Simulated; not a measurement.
We consider antifluorite Rb2S, described by B3LYP (VWN-RPA form) (PAW).

Settings: plane-wave cutoff 460 eV, 6×6×6 k mesh, Fermi–Dirac smearing 0.01 eV, scalar-relativistic PAW data made under PBE.

Cell (measured lattice):

```cif
data_Rb8S4
_chemical_formula_sum 'Rb8 S4'
_space_group_name_H-M_alt 'Fm-3m'
_space_group_IT_number 225
_space_group_name_Hall '-F 4 2 3'
_cell_length_a 7.64980
_cell_length_b 7.64980
_cell_length_c 7.64980
_cell_angle_alpha 90.000
_cell_angle_beta 90.000
_cell_angle_gamma 90.000
loop_
_atom_site_label
_atom_site_type_symbol
_atom_site_symmetry_multiplicity
_atom_site_Wyckoff_symbol
_atom_site_fract_x
_atom_site_fract_y
_atom_site_fract_z
_atom_site_occupancy
Rb1 Rb 8 c 0.25000 0.25000 0.25000 1
S1 S 4 a 0.00000 0.00000 0.00000 1
```
(The calculation used a cell of 3 atoms; values per cell refer to that cell.)

Problem. Give the computed band gap and smallest direct gap on the k points sampled.

Solution. 
band gap: 3.35 eV (on the SCF k mesh)
smallest direct gap on the k points sampled: 3.80 eV

Note: cell and atoms aren't relaxed at this level (pressure 1.8 GPa).

Spin–orbit coupling is not included.

The computed numbers hold no vibrational or temperature effects.

The program is a code for electronic structure.
